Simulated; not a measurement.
How far PBE and PBEsol part for Ir, uniaxial stress, 8 GPa tension along x

Base system: Ir in the fcc (Cu type) structure (space group Fm-3m, No. 225; a = 3.871 Å; relaxed with 0.1 eV smearing). Axes: x, y, z lie along the cube axes.

(Cell as relaxed with PBE.)

Levels (PAW, earlier PAW set): PBE (420 eV, spin-orbit coupling left out); PBEsol (420 eV, no SOC).

Each level relaxes its own structure.

| base | PBE | PBEsol |
|---|---|---|
| volume per atom | 14.50 Å³ | 14.06 Å³ |
| lattice parameter a | 3.871 Å | 3.831 Å |
| band gap | zero | zero |

One thing is altered: uniaxial stress, 8 GPa tension along x; all other stress components relax to zero.

| quantity | PBE | PBEsol |
|---|---|---|
| energy relative to the base (free energy F) | +6.6 meV/atom | … |
| secant Young's modulus along x | 440 GPa | … |

**Question.** Given the PBE results, estimate those of PBEsol.

**Answer.** 
- energy relative to the base (free energy F), PBEsol: +5.8 meV/atom
- secant Young's modulus along x, PBEsol: 480 GPa

PBE's energy relative to the base lies 0.8 meV/atom above PBEsol's; PBE's secant Young's modulus along x lies 44.0 GPa below PBEsol's. Neither level is exact; PBEsol is the comparison here, not a measurement.

Load acts through the strain it causes; cell and atoms are relaxed under it. Stability under load was not tested beyond the relaxation. The final runs are not spin-polarised.
